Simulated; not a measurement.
The parent structure is Zr in the hcp (Mg type) structure (space group P6_3/mmc, No. 194; a = 3.144 Å, c = 5.093 Å; relaxed with 0.1 eV smearing). Axes: x lies along a and z along c of the hexagonal cell.

Computed with DFT with LDA, PAW potentials and a 420 eV plane-wave cutoff, no spin-orbit coupling.

It is then changed as follows: the cell is compressed by 3.00 % along x with no lateral relaxation; the atoms relax in the strained cell.

Q: What does the calculation give for the stress after the change?

A: The stress (xx, yy, zz, yz, xz, xy; compression positive) comes out as (3.2, 2.9, 2.4, 0.0, 0.0, 0.0) GPa.

Q: How does this affect the energy relative to the base?

A: The electronic free energy (at 0.1 eV Fermi-Dirac smearing, not extrapolated to zero smearing) rises by 7.3 meV/atom.

Whether these cells are dynamically stable was not tested. All final runs are without spin polarisation.
